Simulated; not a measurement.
MgS under load (space group I4/mmm), r2SCAN with spin-orbit coupling, rigid bands. Condition of this run: uniaxial stress zz = -1 GPa (compression positive) (the target of the relaxation). Band gap 3.39 eV, N_c = 1.25e19 cm⁻³ and N_v = 5.23e19 cm⁻³ at 300 K, conductivity masses along y (a = (0.00, 2.60, 2.62) Å; b = (2.60, 0.00, 2.62) Å; c = (2.60, 2.60, 0.00) Å) of 0.390 mₑ (electrons) and 1.24 mₑ (holes). Take k_BT = 0.02585 eV.

Problem. Find the intrinsic carrier density and the intrinsic Fermi level.

Solution. n_i = √(N_c N_v) exp(−E_g/2k_BT) = 2.56e19 × exp(−65.57) = 8.5e-10 cm⁻³. The level lies (k_BT/2) ln(N_v/N_c) = 19 meV from mid-gap (positive towards the conduction band). Each 0.1 eV added to the gap lowers n_i by a factor of 6.9.

Problem. A film of it is 8 nm thick, with its normal along the direction named. Estimate the confinement energies in an infinite well.

Solution. ħ²π²/(2m t²) = 0.376 eV·nm²/(m/mₑ × t²) gives 15.1 meV for electrons and 4.74 meV for holes, so the gap would widen to about 3.41 eV. Finite barriers and nonparabolic bands lower this, and with several valleys or bands the heaviest mass along the normal sets the lowest level, not this average.

Problem. What thermal injection velocity √(2k_BT/πm) limits a ballistic channel along the direction named?

Solution. 8.62e6 cm/s for electrons and 4.83e6 cm/s for holes, a ratio of √(m_h/m_e) = 1.78, for dilute carriers.

Rigid bands with the computed gap; masses take one relaxation time for all states.
